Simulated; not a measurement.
# A computed series for Hf: response to strain

Base system: Hf in the hcp (Mg type) structure (space group P6_3/mmc, No. 194; a = 3.204 Å, c = 5.073 Å; relaxed with 0.1 eV smearing). Axes: x lies along a and z along c of the hexagonal cell.

Strains are applied to the cell and any free atomic positions relax; under stress the whole cell relaxes.

All numbers come from PBE, PAW, 420 eV (without spin-orbit coupling).

Candidates:
(a) tensor shear ε_xz = −1.50 %
(b) strain tensor (xx, yy, zz, yz, xz, xy) = (+0.94, +0.80, +1.30, −0.35, +0.19, −1.22) %
(c) uniaxial strain ε_yy = −2.44 %
(d) uniaxial stress, 5 GPa compression along x

Notes on the quantities. energy relative to the base: free energy F.

Problem. Order them by energy relative to the base, lowest first.

Solution. (a) tensor shear ε_xz = −1.50 % (+3.2 meV/atom), (c) uniaxial strain ε_yy = −2.44 % (+7.6 meV/atom), (b) strain tensor (xx, yy, zz, yz, xz, xy) = (+0.94, +0.80, +1.30, −0.35, +0.19, −1.22) % (+9.1 meV/atom), (d) uniaxial stress, 5 GPa compression along x (+11 meV/atom)

Stability under load was not tested beyond the relaxation. All final runs are without spin polarisation.
